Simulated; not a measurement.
**NaMgF3, pressure series**

The reference is NaMgF₃ in the cubic perovskite structure (space group Pm-3m, No. 221; a = 3.955 Å; a cell from a computed database, its experimental status unchecked).

Cell and atoms are relaxed at each pressure.

Levels (PAW): PBE (420 eV, scalar-relativistic without spin-orbit coupling); r2SCAN (500 eV, spin-orbit coupling left out).

The base cell above is that of PBE; each level relaxes its own structures.

| case | lattice parameter a, PBE | lattice parameter a, r2SCAN |
|---|---|---|
| pressure −2 GPa | 3.996 Å | (withheld) |
| pressure −1 GPa | 3.975 Å | 3.904 Å |
| pressure 3 GPa | 3.903 Å | (withheld) |
| pressure 7 GPa | 3.846 Å | 3.791 Å |
| pressure 15 GPa | 3.756 Å | (withheld) |
| pressure 30 GPa | 3.637 Å | 3.601 Å |
| pressure 50 GPa | 3.527 Å | 3.498 Å |
| pressure 75 GPa | 3.429 Å | 3.405 Å |
| pressure 100 GPa | 3.354 Å | (withheld) |

### Question
What belongs in the blanks?

### Answer

- pressure −2 GPa, lattice parameter a, r2SCAN: 3.922 Å
- pressure 3 GPa, lattice parameter a, r2SCAN: 3.842 Å
- pressure 15 GPa, lattice parameter a, r2SCAN: 3.710 Å
- pressure 100 GPa, lattice parameter a, r2SCAN: 3.333 Å

PBE lies above r2SCAN in every row, by 0.021 Å to 0.073 Å. They put the cases in the same order.

Load acts through the strain it causes; cell and atoms are relaxed under it. Whether these cells are dynamically stable was not tested. Competing high-pressure phases were not computed. Many cubic perovskites are stable only at high temperature; tilts and polar distortions were not tested.
